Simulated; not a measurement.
Structure of molten B18Li24O39 (periodic cell): The frame is taken from the liquid, at a set temperature of 1700 K (mean kinetic temperature of the stretch 1628 K), run with the CHGNet potential and a short-range wall. O atoms were pushed apart under 1.9 Å during the dynamics, to hinder bonds among them. The volume is set by the preparation, not predicted. It is a model cell: composition and starting density were chosen by hand, and all elements were melted together. The stretch lasted under a few ps.

```
CELL_PARAMETERS angstrom
      9.40870     0.00000     0.00000
      0.00000     9.40870     0.00000
      0.00000     0.00000     9.40870
ATOMIC_POSITIONS crystal
  B  0.78287 0.95972 0.50197
  B  0.15353 0.96043 0.86520
  B  0.06460 0.96143 0.43003
  B  0.31708 0.26939 0.60772
  B  0.08017 0.24727 0.55641
  B  0.83014 0.69059 0.33529
  B  0.62153 0.71355 0.13352
  B  0.67170 0.23751 0.50947
  B  0.16502 0.44007 0.03161
  B  0.51070 0.20627 0.12882
  B  0.87361 0.56809 0.08844
  B  0.90047 0.59030 0.82253
  B  0.63710 0.60901 0.84511
  B  0.53682 0.94060 0.21532
  B  0.94183 0.29212 0.09999
  B  0.35937 0.53328 0.50106
  B  0.23528 0.59974 0.24238
  B  0.62874 0.91009 0.71025
  Li 0.18588 0.20411 0.32744
  Li 0.39295 0.56435 0.99927
  Li 0.38645 0.74824 0.75525
  Li 0.14555 0.19698 0.83844
  Li 0.18384 0.68543 0.52998
  Li 0.85017 0.90051 0.16439
  Li 0.85106 0.05538 0.72493
  Li 0.55436 0.12141 0.37128
  Li 0.90109 0.13715 0.31362
  Li 0.58098 0.72083 0.42464
  Li 0.70777 0.50293 0.39149
  Li 0.56724 0.20980 0.78291
  Li 0.99532 0.40597 0.31594
  Li 0.48775 0.43659 0.24887
  Li 0.19650 0.68766 0.93029
  Li 0.12022 0.45972 0.74334
  Li 0.11815 0.01782 0.11343
  Li 0.71633 0.10255 0.98316
  Li 0.54200 0.40297 0.66174
  Li 0.27574 0.87290 0.23431
  Li 0.32828 0.97508 0.50806
  Li 0.87030 0.46591 0.59295
  Li 0.95387 0.79134 0.61855
  Li 0.40653 0.99231 0.81732
  O  0.23790 0.19184 0.50474
  O  0.77246 0.83688 0.35775
  O  0.32540 0.67663 0.16864
  O  0.63422 0.63265 0.25141
  O  0.00808 0.63115 0.72893
  O  0.92634 0.02835 0.47369
  O  0.00208 0.26506 0.44048
  O  0.57076 0.26227 0.00936
  O  0.69059 0.09234 0.47843
  O  0.87756 0.61025 0.44018
  O  0.25202 0.85022 0.82912
  O  0.13561 0.85965 0.50212
  O  0.62521 0.32617 0.38910
  O  0.36243 0.18300 0.70477
  O  0.33437 0.42988 0.62012
  O  0.76462 0.58478 0.74898
  O  0.87185 0.42637 0.13212
  O  0.51013 0.85148 0.65146
  O  0.44043 0.91220 0.32134
  O  0.26218 0.56004 0.38563
  O  0.69259 0.26665 0.63945
  O  0.87611 0.16131 0.11781
  O  0.88175 0.67864 0.18724
  O  0.58476 0.07651 0.18111
  O  0.51025 0.56226 0.80970
  O  0.04184 0.27820 0.69727
  O  0.08711 0.30340 0.04362
  O  0.76939 0.88541 0.63562
  O  0.68839 0.64127 0.99819
  O  0.92832 0.61153 0.96283
  O  0.49683 0.56574 0.49201
  O  0.40523 0.24333 0.21094
  O  0.56934 0.84091 0.10100
  O  0.23993 0.49590 0.92143
  O  0.13595 0.51413 0.17319
  O  0.62737 0.99337 0.84079
  O  0.11560 0.02936 0.30422
  O  0.00512 0.95499 0.84445
  O  0.24288 0.04219 0.96288
```

These are PBE, scalar-relativistic without spin-orbit coupling (plane waves to 420 eV, PAW) values and carry that method's errors. Sampling: the zone centre alone; Fermi-Dirac width 0.1 eV; no spin polarisation.

What static pressure (without the ions' kinetic part) does the frame have on this sampling and cutoff?

-2.63 GPa

Give the DFT forces beside those of the CHGNet potential, and the mean absolute difference of the components.


```
atom     Fx     Fy     Fz  Fx CHGNet  Fy CHGNet  Fz CHGNet
----  -----  -----  -----  ---------  ---------  ---------
B1     0.73   1.02  -1.52       0.96       0.90      -1.79
B2     0.79  -2.12   2.03       0.23      -1.90       1.06
B3    -0.77   1.21  -0.93      -0.89       1.46      -0.99
B4    -0.51   0.21  -0.07      -0.25       0.33      -0.52
B5    -0.10   0.00   0.80      -0.09      -0.38       0.44
B6     0.12   2.75  -1.50       0.32       2.59      -1.36
B7     1.05  -3.05  -2.25       1.56      -3.57      -2.42
B8     0.04   0.64  -4.47      -0.40       0.54      -4.82
B9    -1.28  -0.25   1.53      -1.27      -0.51       1.72
B10    1.19  -0.26  -2.16       1.32      -0.71      -1.64
B11   -0.44   0.54   0.67      -0.53       0.71       0.60
B12    0.16   3.16  -2.54       0.26       2.34      -2.53
B13    2.20  -1.49   1.75       2.21      -0.88       1.55
B14   -1.83   0.41  -0.86      -1.36       0.12      -0.54
B15   -0.82  -0.53  -1.55      -0.80      -0.54      -1.06
B16    3.22  -2.38  -0.97       3.05      -1.72      -0.10
B17    1.41  -1.53  -0.72       0.79      -0.94      -0.36
B18   -0.66   0.57   1.56      -0.57       0.38       1.50
Li19   0.89   0.35  -1.10       0.66       0.46      -0.82
Li20   1.67  -0.05  -0.24       1.69       0.19       0.08
Li21   0.85  -0.57  -0.22       0.77      -0.83      -0.28
Li22   0.54  -0.36   1.01       0.45      -0.26       0.75
Li23  -0.85   0.13   0.33      -0.76      -0.29       0.41
Li24  -0.41  -0.31   0.04      -0.29      -0.30       0.04
Li25   0.61  -0.01   0.63       0.61       0.14       0.53
Li26  -1.92   0.48  -1.85      -1.93       0.56      -1.55
Li27  -0.21   0.28   0.37      -0.18       0.14       0.39
Li28  -0.50   1.29   0.08      -0.30       1.21       0.14
Li29  -0.92  -0.56  -0.26      -0.79      -0.31      -0.14
Li30  -0.23  -0.85   1.34      -0.29      -0.76       1.08
Li31  -0.11   1.45  -0.09      -0.07       1.36      -0.24
Li32   0.62  -0.65   0.53       0.47      -0.30       0.58
Li33  -1.05   0.81  -0.27      -0.94       0.78      -0.12
Li34   0.61   0.20   0.24       0.52       0.26       0.13
Li35  -0.15   1.27  -1.02      -0.37       0.95      -0.72
Li36  -0.73   0.41   0.73      -0.41       0.32       0.58
Li37  -0.11   1.69  -0.16      -0.10       1.45      -0.23
Li38   0.45  -0.14   0.13      -0.09      -0.26       0.00
Li39   0.27  -0.23   0.08       0.23      -0.12       0.09
Li40  -0.03   0.14   0.37       0.10       0.08       0.29
Li41   0.08  -0.12   0.64       0.16      -0.17       0.42
Li42  -0.19   0.33   0.58      -0.03       0.40       0.34
O43   -1.80   2.23   1.21      -1.46       2.48       1.25
O44    0.57   0.64   0.90       0.44       0.40       1.10
O45   -0.33   0.94  -0.75      -0.10       0.63      -0.85
O46   -0.75  -0.20  -0.05      -1.16      -0.03      -0.42
O47    0.25  -2.12   0.09       0.23      -1.74       0.32
O48    0.73  -3.50   0.78       0.30      -3.79       1.02
O49   -0.01   1.94  -0.78       0.19       2.09      -0.32
O50   -0.26  -0.28   0.10      -0.42      -0.15       0.05
O51    1.10  -3.70  -0.42       1.35      -3.49      -0.20
O52   -0.29  -1.64   0.31      -0.09      -1.37       0.27
O53   -0.97  -1.34  -1.45      -1.26      -0.59      -0.74
O54   -0.66   0.78  -0.51      -0.58       1.09      -0.51
O55    1.19  -1.93   2.79       1.25      -2.14       2.69
O56    2.27   0.21   1.87       1.97       0.02       2.38
O57   -1.83  -1.10  -1.91      -2.11      -1.55      -2.13
O58   -0.62  -0.29   2.95      -0.87      -0.20       3.04
O59    0.18  -1.69   0.38       0.29      -1.82       0.28
O60    0.86   1.00   0.06       0.98       1.12       0.16
O61    1.50   0.68   0.03       1.82       0.82      -0.10
O62   -1.28  -0.20   2.32      -0.77      -0.34       1.98
O63    0.30   2.60   4.30       0.44       2.60       4.25
O64    1.76   1.79  -0.05       1.80       1.94      -0.38
O65    0.34   0.92   1.40       0.25       0.66       1.49
O66    1.07  -1.73   0.00       0.69      -1.34      -0.20
O67    0.05   1.26   0.68       0.27       1.02       0.83
O68    1.23  -0.11  -2.51       0.99      -0.10      -2.23
O69   -0.44   1.55  -0.41      -0.25       1.46      -0.43
O70   -0.92   1.35  -0.66      -1.20       1.38      -0.59
O71   -2.92   0.23  -0.32      -3.11       0.29      -0.49
O72    1.89  -1.15  -1.50       1.77      -0.91      -1.37
O73   -1.47   0.18   0.42      -1.39      -0.01       0.21
O74   -2.18   1.67   1.33      -2.04       1.48       1.00
O75    0.15   1.16   1.57      -0.26       1.61       1.61
O76   -2.23  -1.66   1.58      -2.34      -1.66       1.31
O77    0.27  -1.26  -0.72       0.36      -1.29      -1.36
O78    0.68  -0.83  -3.42       0.48      -0.89      -3.45
O79   -0.62  -2.44   0.49      -0.44      -2.40       0.57
O80    2.11   1.28  -0.04       2.61       1.27       0.35
O81   -2.61   0.85  -0.71      -2.27       0.54      -0.89
```
(forces in eV/Å)
Mean absolute difference 0.206 eV/Å against an r.m.s. DFT component of 1.31 eV/Å.
